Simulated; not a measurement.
**KNbO3, response to strain**

The parent structure is KNbO₃ in the cubic perovskite structure (space group Pm-3m, No. 221).

```yaml
crystal:
  lattice:
    - [3.99620, 0.00000, 0.00000]
    - [0.00000, 3.99620, 0.00000]
    - [0.00000, 0.00000, 3.99620]
  atoms:
    - { symbol: K, position: [0.00000, 0.00000, 0.00000] }
    - { symbol: Nb, position: [0.50000, 0.50000, 0.50000] }
    - { symbol: O, position: [0.00000, 0.50000, 0.50000] }
    - { symbol: O, position: [0.50000, 0.50000, 0.00000] }
    - { symbol: O, position: [0.50000, 0.00000, 0.50000] }
```

Cartesian axes are those of the cell as printed.

Strains are applied to the cell and any free atomic positions relax; under biaxial strain the out-of-plane vector relaxes too.

Level of theory: r2SCAN, PAW, cutoff 500 eV, no spin-orbit coupling.

Notes on the quantities. pressure: mean of the normal stresses, compression positive; energy relative to the base: free energy F.

```json
[
 {"case": "base", "pressure": "0.01 GPa", "space group": "Pm-3m (No. 221)", "energy relative to the base": "0 meV/atom"},
 {"case": "biaxial strain −0.99 %, plane normal [001], relaxed out of plane", "pressure": "3.32 GPa", "space group": "P4/mmm (No. 123)", "energy relative to the base": "+3.8 meV/atom"},
 {"case": "biaxial strain +0.66 %, plane normal [001], relaxed out of plane", "pressure": "-2.01 GPa", "space group": "P4/mmm (No. 123)", "energy relative to the base": "+1.6 meV/atom"},
 {"case": "biaxial strain +1.98 %, plane normal [001], relaxed out of plane", "pressure": "-5.59 GPa", "space group": "P4/mmm (No. 123)", "energy relative to the base": "+14 meV/atom"},
 {"case": "biaxial strain +1.19 %, plane normal [110], relaxed out of plane", "pressure": "-2.97 GPa", "space group": "Cmmm (No. 65)", "energy relative to the base": "+4.3 meV/atom"},
 {"case": "isotropic strain −1.17 %", "pressure": "7.46 GPa", "space group": "Pm-3m (No. 221)", "energy relative to the base": "+10 meV/atom"},
 {"case": "isotropic strain +1.50 %", "pressure": "-7.89 GPa", "space group": "Pm-3m (No. 221)", "energy relative to the base": "+15 meV/atom"},
 {"case": "isotropic strain +5.32 %", "pressure": "-21.38 GPa", "space group": "Pm-3m (No. 221)", "energy relative to the base": "+165 meV/atom"}
]
```

Whether these cells are dynamically stable was not tested. Many cubic perovskites are stable only at high temperature; tilts and polar distortions were not tested. This is not the structure that KNbO3 has at room temperature and ambient pressure.
